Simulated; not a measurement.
YN (model structure, started from the MnP type, Fm-3m, No. 225, 8 atoms in the cell) was calculated with PBEsol (PAW).

Settings: plane-wave cutoff 500 eV, 8×12×6 k mesh (along the axes of the cell as run), Fermi–Dirac smearing 0.05 eV, scalar-relativistic PAW data made under PBE.

Cell (relaxed at this level):

```xyz
8
Lattice="6.8679 0.0000 0.0000 0.0000 3.4340 0.0000 0.0000 0.0000 4.8558" Properties=species:S:1:pos:R:3 pbc="T T T"
Y      4.2924     0.8585     3.6419
Y      0.8585     0.8585     3.6419
Y      2.5755     2.5755     1.2140
Y      6.0094     2.5755     1.2140
N      4.2924     0.8585     1.2140
N      0.8585     0.8585     1.2140
N      2.5755     2.5755     3.6419
N      6.0094     2.5755     3.6419
```

Problem. What does this level give for the band gap?

Solution. 
* **band gap**: 0.08 eV (under three smearing widths, so not firm)

Spin–orbit coupling is not included.

Static lattice: no zero-point or thermal effects.

Cost on a shared machine: around 17 core-minutes (rough).

A model structure was made by putting elements into a prototype or built by hand; here it ended with the formula and space group of a phase in our tables.
